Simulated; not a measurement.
## How far PBE and r2SCAN part for Hf, Hf → Li

The reference is Hf in the hcp (Mg type) structure (space group P6_3/mmc, No. 194; a = 3.204 Å, c = 5.069 Å).

(Cell as relaxed with PBE.)

Levels (PAW): PBE (420 eV, without spin-orbit coupling); r2SCAN (500 eV, no spin-orbit coupling).

Each level relaxes its own structure.

| base | PBE | r2SCAN |
|---|---|---|
| volume per atom | 22.54 Å³ | 22.35 Å³ |
| lattice parameter a | 3.204 Å | 3.198 Å |
| band gap | zero | zero |

It is then changed as follows: full substitution Hf → Li; the structure is relaxed again.

```tsv
quantity	PBE	r2SCAN
shortest interatomic distance	3.053 Å	___
c/a ratio	1.623	___
```

### Question
Predict the r2SCAN column.

### Answer

- shortest interatomic distance, r2SCAN: 3.095 Å
- c/a ratio, r2SCAN: 1.630

PBE's shortest interatomic distance lies 0.0426 Å below r2SCAN's (1.4 %); PBE's c/a ratio lies 0.007 below r2SCAN's. Neither level is exact; r2SCAN is the comparison here, not a measurement.

No phonon test of stability was made. All final runs are without spin polarisation. This is not the structure that Li has at room temperature and ambient pressure.
